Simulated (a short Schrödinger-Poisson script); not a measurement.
Stack: symmetric double-gate stack, ZrO2 on p-type Si(111), at 300 K.

```
layer  material  thickness (nm)  Na (cm⁻³)
-----  --------  --------------  ---------
1          ZrO2            12.4          -
2            Si               5       9e15
3          ZrO2            12.4          -
```

Constants are typed, rounded textbook-type inputs, not results; the design itself was drawn at random and stands for no fabricated device. ZrO2: permittivity 25, conduction-band edge (eV) 1.45, gap (eV) 5.7, electron mass (mₑ) 0.3. Si: permittivity 11.7, conduction-band edge (eV) 0, gap (eV) 1.124, Nv at 300 K (cm⁻³) 3.1e19.

Channel valleys (confinement mass, in-plane density-of-states mass, number): Δ6 0.258, 0.358, 6. At the gates, both at one voltage, the conduction-band edge of layer 1 lies 1.55 eV − eVg above the Fermi level of the channel. Gaps are held at their typed values at every temperature. Mesh 0.03 nm at interfaces.

From a short Schrödinger-Poisson script (our own, NumPy): 1D Poisson equation in equilibrium, electrons quantum, Hartree (BenDaniel-Duke, 12 states a valley, the channel's in-plane mass for all, wave functions ending at the dielectric), parabolic valleys, classical holes, full ionisation, no traps, pinning or gate leakage.

The same stack at other levels of the model or other numerical settings:

```csv
run,sheet density of all electrons at Vg = 1.6 V (cm⁻²),sheet density of all electrons at Vg = 0.4 V (cm⁻²),capacitance of both gates at Vg = 1.6 V (μF/cm²),rough cost against the base
base,2.58e13,4.97e12,2.87,about 1
"electrons treated as classical, Boltzmann",[?],[?],[?],0.05
"electrons treated as classical, Fermi-Dirac",3.02e13,6.35e12,3.25,0.2
mesh six times as coarse,2.58e13,4.97e12,2.87,0.3
one subband a valley,2.58e13,4.97e12,2.87,0.7
```

Task: What belongs in the gaps?

Result: 
- electrons treated as classical, Boltzmann, sheet density of all electrons at Vg = 1.6 V (cm⁻²): 3.14e13
- electrons treated as classical, Boltzmann, sheet density of all electrons at Vg = 0.4 V (cm⁻²): 6.47e12
- electrons treated as classical, Boltzmann, capacitance of both gates at Vg = 1.6 V (μF/cm²): 3.44

The classical rows ignore confinement, and Boltzmann statistics overrate the density once the band edge passes the Fermi level.
